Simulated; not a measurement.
We consider NiAs-type CoSb, described by PBE (plane waves, PAW).

Numerical settings: plane-wave cutoff 520 eV, 18×18×12 k mesh (along the axes of the cell as run), Fermi–Dirac smearing 0.05 eV, no spin polarisation, scalar-relativistic PAW data made under PBE.

Equation-of-state points:

| V (Å³/atom) | E − E_lowest (meV/atom) | P (GPa) |
|---|---|---|
| 16.257 | 12.17 | 5.99 |
| 16.596 | 2.92 | 2.82 |
| 16.935 | 0.00 | 0.00 |
| 17.273 | 2.71 | -2.51 |
| 17.612 | 10.41 | -4.74 |

### Question
Estimate the bulk modulus from the pressures at 16.596 and 17.273 Å³/atom, and compare it with a fit to all energies.

### Answer
B = −V dP/dV. Between V = 16.596 and 17.273 Å³/atom, dP/dV = (-2.51 − (2.82))/(17.273 − 16.596) = -7.87 GPa per Å³/atom; at the midpoint 16.934 Å³/atom this gives B ≈ 133 GPa. The third-order Birch–Murnaghan fit gives V0 = 16.934 Å³/atom, B0 = 133 GPa, B′ = 4.9, which lies within 1 % of that estimate.

Shape and atoms are relaxed at each volume.

Note: the bulk modulus comes from volumes at which shape and atoms were relaxed.

Spin–orbit coupling is not included.

Computed values are for the static lattice.
